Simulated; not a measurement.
Surface: Si(100) 2x1 dimer surface, one row of 4 dimers, 5 layers, bottom layer H-capped and fixed, every top atom capped by H; cell 7.7 x 15.3 Å; two neighbouring H replaced by OH; about 5 Å thick over the host's atoms, 24 atoms held; the lower dihydride is canted and the layers over it are shifted sideways by a few tenths of an Å, alike in all states. Computed with PBE-D3(BJ) (plane waves to 420 eV, PAW). Sampling: 2x1x1 k points. The slab states were run without spin polarisation. No spin-orbit coupling. No Hubbard U. Slab thickness, cell and mesh are as stated and are not converged limits. No zero-point or entropy terms are included. Each state was relaxed from one prepared geometry.

One H2O a cell is brought to the surface left by an earlier step (WCl6 exchanges a ligand with a surface O-H group and HCl forms), after HCl has left. Relaxed result near the molecule:

| atom | x (Å) | y (Å) | z (Å) |
|---|---|---|---|
| H(31) | 4.638 | 4.459 | 9.016 |
| O(62) | 4.543 | 8.301 | 9.056 |
| O(64) | 9.073 | 8.326 | 9.230 |
| H(65) | 8.278 | 8.750 | 9.622 |
| W(a0) | 4.996 | 8.127 | 10.828 |
| Cl(a2) | 5.676 | 7.854 | 13.036 |
| Cl(a3) | 3.553 | 9.769 | 11.466 |
| Cl(a4) | 6.589 | 6.530 | 10.198 |
| Cl(a5) | 6.663 | 9.803 | 10.531 |
| Cl(a6) | 3.411 | 6.466 | 11.116 |
| O(b0) | 9.041 | 8.282 | 13.223 |
| H(b1) | 9.409 | 7.490 | 12.798 |
| H(b2) | 8.079 | 8.190 | 13.106 |

Problem. What is the adsorption energy against the free H2O and the slab before, and how much of it is dispersion?

Solution. -0.19 eV (negative: bound); the D3 term gives -0.10 eV of it. Its closest contacts to the rest of the cell: H(b2)...Cl(a2) 2.43 Å, H(b1)...Cl(a6) 2.58 Å, O(b0)...Cl(a3) 3.17 Å.
